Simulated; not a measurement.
Functionals compared on the (210) surface of silicon in its 1x1 cell, relaxed from an ideal cut (the real face may reconstruct), outermost plane spacing 0.61 Å in the ideal cut, in the program (plane waves, PAW). The structure was relaxed with PBE; the other rows are single points on it, each with its references at the same level. Cutoff 420 eV (500 eV for r2SCAN).

Slab: 19 atoms, 11.0 Å thick at the start; k 5x4x1, smearing 0.025 eV, dipole-corrected; all atoms relaxed; no symmetry held; no spin (no spin-polarised run to compare, though such a face may carry moments), no spin-orbit, no U. The slab shows no gap on its mesh. These notes are the PBE run's.

The ionisation potential is taken from the valence-band edge of bulk silicon, placed in the slab, and not from the slab's own highest filled level. It comes out below the work function because that bulk edge lands above the Fermi level of this thin, gapless slab; in a thick undoped crystal it would not be the smaller of the two.

A dash marks a value that is not given.

```csv
functional,surface energy (J/m²),work function of the top face (eV),ionisation potential (eV),rough cost of the single point
PBE,1.49,4.82,4.68,–
LDA,1.68,4.98,4.81,roughly 60 core-seconds
PBEsol,1.59,4.85,4.67,about 60 core-seconds (a rough figure)
RPBE,(withheld),(withheld),(withheld),around 60 core-seconds (rough)
r2SCAN,1.72,–,4.86,about 2.2 core-minutes (a rough figure)
```

Q: What belongs in the gaps?

A: 
- RPBE, surface energy (J/m²): 1.38
- RPBE, work function of the top face (eV): 4.77
- RPBE, ionisation potential (eV): 4.64

The program is a quantum-chemistry and plane-wave code.
